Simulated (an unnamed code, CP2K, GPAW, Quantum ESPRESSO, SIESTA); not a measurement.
# Code comparison for SiRu (P2_13, 8 atoms in the cell)

Self-consistent single point.

```yaml
crystal:
  lattice:
    - [4.79853, 0.00000, 0.00000]
    - [0.00000, 4.79853, 0.00000]
    - [0.00000, 0.00000, 4.79853]
  atoms:
    - { symbol: Si, position: [0.16242, 0.33758, 0.66242] }
    - { symbol: Si, position: [0.33758, 0.66242, 0.16242] }
    - { symbol: Si, position: [0.66242, 0.16242, 0.33758] }
    - { symbol: Si, position: [0.83758, 0.83758, 0.83758] }
    - { symbol: Ru, position: [0.87059, 0.62941, 0.37059] }
    - { symbol: Ru, position: [0.62941, 0.37059, 0.87059] }
    - { symbol: Ru, position: [0.37059, 0.87059, 0.62941] }
    - { symbol: Ru, position: [0.12941, 0.12941, 0.12941] }
```

Shared settings, as the unnamed code writes them: kpoints.mp_grid.grid = 6 6 6; scf.occupations.method = fermi_dirac; scf.occupations.width = 0.02 eV. Potentials and cutoffs stand in the table.

```
code                                                                                                                                 model  pressure (GPa)  largest force (eV/Å)  gap on the mesh (eV)       cutoff
----------------  ------------------------------------------------------------------------------------------------------------------------  --------------  --------------------  --------------------  -----------
CP2K                                                  LDA (Pade form), GPW, DZVP-MOLOPT-SR-GTH basis, GTH-PADE potentials (GTH_POTENTIALS)          -23.58                 0.675                 0.268  grid 500 Ry
SIESTA            LDA PW92, numerical atomic orbitals DZP, PseudoDojo LDA standard norm-conserving potentials (rewritten from UPF to PSML)          -17.74                 0.299                 0.218  grid 400 Ry
unnamed                                                                                        LDA (PW92), default PAW files made with PBE          -18.88                 0.433                 0.235      default
GPAW                                                                         LDA (Perdew-Wang 92), GPAW PAW datasets LDA (gpaw-data 1.0.1)          -18.33                 0.398                 0.226       550 eV
Quantum ESPRESSO                                                                       LDA (PZ), GBRV 1.5 ultrasoft (LDA) pseudopotentials          -18.87                 0.431                 0.238        40 Ry
```

Size of the force on each atom (eV/Å): Sizes of forces hide their directions.

| code | Si1 | Si2 | Si3 | Si4 | Ru5 | Ru6 | Ru7 | Ru8 |
|---|---|---|---|---|---|---|---|---|
| CP2K | 0.445 | 0.445 | 0.445 | 0.445 | 0.675 | 0.675 | 0.675 | 0.675 |
| SIESTA | 0.235 | 0.235 | 0.235 | 0.235 | 0.299 | 0.299 | 0.299 | 0.299 |
| unnamed code | 0.247 | 0.247 | 0.247 | 0.247 | 0.433 | 0.433 | 0.433 | 0.433 |
| GPAW | 0.249 | 0.249 | 0.249 | 0.249 | 0.398 | 0.398 | 0.398 | 0.398 |
| Quantum ESPRESSO | 0.245 | 0.245 | 0.245 | 0.245 | 0.431 | 0.431 | 0.431 | 0.431 |

Gaps are read on the mesh.

On the unnamed code's run: spin polarisation is off.

The spread over the programs that give each value: pressure within 5.84 GPa; largest force within 0.376 eV/Å; gap on the mesh within 0.050 eV.

CP2K and SIESTA use small atom-centred bases, whose incompleteness enters pressures, forces and empty levels differently from a plane-wave cutoff. The unnamed code's pressure is given at a fixed set of plane waves, as the other plane-wave codes print theirs; with its correction for the finite basis it is -18.84 GPa. The same LDA comes in different parametrisations, which differ slightly. In the pressure, CP2K (by 4.71) and SIESTA (by 1.12) lie more than 1 GPa from the median of the plane-wave programs. In the force vectors, CP2K (by 0.244) and SIESTA (by 0.132) lie more than 0.08 eV/Å from the median of the plane-wave programs.

The starting cell comes from a database of computed structures (which also holds hypothetical and non-ambient phases and stackings), without a prior relaxation at this level. Its lattice was rescaled by a random factor within 2.5 % of one.

Keys are those of the unnamed code.
